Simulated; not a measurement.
# Mo: stress against strain

Mo (bcc, Im-3m, 15.794 Å³/atom at rest, cube axes along x, y and z) under a strain ε along a cube axis (axis z), the other axes held. PBE in a plane-wave DFT program (PAW, default set), 420 eV, 29×29×29 Γ-centred mesh, Fermi-Dirac smearing 0.10 eV; ions are relaxed within the symmetry of each cell. Stress is positive for a compressed cell.

Here s stands for strain and y for stress zz.

| strain (%) | stress zz (GPa) |
|---|---|
| -3.00 | ? |
| -1.50 | 7.22 |
| -1.00 | 4.74 |
| -0.50 | 2.33 |
| 0.00 | 0.00 |
| 0.50 | -2.26 |
| 1.00 | -4.44 |
| 1.50 | -6.55 |

Problem. Fit y against s with a straight line, and predict the withheld value at s = -3.00.

Solution. Means: s 0, y 0.149. About the means, the sum of products is -32.130 and the sum of squares of s is 7.0000; the slope is their ratio. Least squares gives y = 0.149 - 4.5900·s. Residuals (row less fit): 0.186, 0.001, -0.114, -0.149, -0.114, 0.001, 0.186; standard error 0.153 (degrees of freedom: 5). The slope gives the elastic constant C11 = 459 ± 6 GPa. At the withheld row, y = 0.149 - 4.5900 × (-3.0) = 13.919 GPa. The calculation gives 15.12 GPa, 1.201 GPa above the prediction (5.5 % of the range of y in the table). The row lies outside the fitted rows, so this is an extrapolation. From the scatter of the fitted rows alone, a prediction at this place has a standard error of 0.239 GPa, so the miss is 5.0 times that.

One order more, fitted to all 13 runs of the series, follows each within 0.01, so the miss is the next term of a smooth law. In a metal these values are sensitive to mesh and smearing; energies are taken to zero smearing, stresses follow the free energy. Rows are the converged runs of the series near zero and its far end; series whose fitted rows scatter by over a few per cent of the range, as at a crossing or softening among them, aren't shown in this form. Most that stay on the fit to the last digits aren't either.
